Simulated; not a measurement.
A calculation on L1₀ (CuAu-type) FePd returned lattice constant a 2.711 Å, lattice parameter c 3.771 Å, magnetic moment 3.00 μB.

Task: Which level of theory produced these numbers?
A) PBEsol
B) PBE
C) HSE06
D) r²SCAN0

Result: B, PBE

The others give: PBEsol 2.666 Å, 3.713 Å, 2.92 μB; r²SCAN0 2.750 Å, 3.715 Å, 3.58 μB; HSE06 2.751 Å, 3.739 Å, 3.49 μB.

Unless a cell is named, each level is at its own relaxed cell (HSE06 14.15, PBE 13.86, PBEsol 13.19, r²SCAN0 14.05 Å³/atom).

Spin-polarised runs: PBEsol (parallel moments), r²SCAN0 (parallel moments), HSE06 (parallel moments), PBE (parallel moments).

The program's density-functional and Hartree–Fock values are scalar-relativistic unless marked +SOC, with PAW data made under PBE.
